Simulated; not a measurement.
**Effective masses and thermopower of BAs (Imm2)**

Data:

```
CELL_PARAMETERS angstrom
     -0.02671     2.39803     2.43479
      2.39803    -0.02671     2.43479
      2.37132     2.37132     0.00000
ATOMIC_POSITIONS crystal
  B  0.99912 0.99912 0.00088
  As 0.25088 0.25088 0.24912
```

The numbers are results of PBE with spin-orbit coupling, rigid bands (plane waves, PAW), not measurements. Condition of this run: biaxial stress in (110) of -6.4 GPa (compression positive) (the target of the relaxation). Geometry: cell and atoms relaxed with PBEsol, then loaded as said.

```
Item                                                                                                                                                              Result
---------------------------------------------------------------------------------------------------------------------------------------  -------------------------------
band gap                                                                                                                                                         0.98 eV
electron conductivity mass (300 K, dilute)                                                                                               0.38 (x), 0.38 (y), 0.23 (z) mₑ
hole conductivity mass (300 K, dilute)                                                                                                   0.27 (x), 0.27 (y), 0.29 (z) mₑ
effective density of states N_c (300 K)                                                                                                                      2.4e19 cm⁻³
effective density of states N_v (300 K)                                                                                                                      5.4e18 cm⁻³
density-of-states mass, electrons                                                                                                                                0.97 mₑ
density-of-states mass, holes                                                                                                                                    0.36 mₑ
Seebeck coefficient, n-type 1e19 cm⁻³, 300 K                                                                                                                   -292 μV/K
best n-type power factor at 300 K for τ = 10 fs (best axis; densities from 1e16 to 1e21 cm⁻³ tried, whether or not they can be reached)     16.4 μW/(cm·K²) at 1e20 cm⁻³
Seebeck coefficient, p-type 1e19 cm⁻³, 300 K                                                                                                                    185 μV/K
best p-type power factor at 300 K for τ = 10 fs (best axis; densities from 1e16 to 1e21 cm⁻³ tried, whether or not they can be reached)      8.1 μW/(cm·K²) at 3e20 cm⁻³
```

Rigid bands; masses and Seebeck coefficients take one relaxation time τ for all states and one kind of carrier; polarons and phonon drag are left out. Geometry: cell and atoms relaxed with PBEsol.
